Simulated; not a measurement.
**NiCl2, pressure series**

Start from NiCl$_{2}$ (space group R-3m, No. 166; a = 3.4492 Å, c = 17.1849 Å (hexagonal axes); ferromagnetic; layered, stacked along the Cartesian z axis).

Cell and atoms are relaxed at each pressure.

Method: plane-wave PAW DFT at the r2SCAN+rVV10 level (unnamed code 500 eV), no spin-orbit coupling.

| pressure (GPa) | volume per atom (Å³/atom) |
|---|---|
| -1 | 20.910 |
| 0 | 19.673 |
| 0.3 | 19.462 |
| 0.7 | ? |
| 1.5 | 18.790 |
| 3 | 18.188 |
| 5 | 17.571 |
| 7.5 | 16.974 |
| 10 | 16.483 |

Q: Fit the third-order Birch–Murnaghan form P(V) = (3B₀/2)[(V₀/V)^(7/3) − (V₀/V)^(5/3)]·[1 + (3/4)(B₀′ − 4)((V₀/V)^(2/3) − 1)] (squares taken in P) to the rows shown and predict the withheld row.

A: Least squares on the printed values gives V₀ = 19.725 Å³/atom, B₀ = 24.9 GPa, B₀′ = 10.0; this predicts 19.241 Å³/atom, and the run gives 19.205 Å³/atom, 0.036 lower.

Load acts through the strain it causes; cell and atoms are relaxed under it. Stability against distortions was not tested. Competing high-pressure phases were not computed. No Hubbard U is applied and the magnetic state is the run's own (NiCl2 ferromagnetic); other magnetic orders, which need larger cells, were not tried and can change the gap.
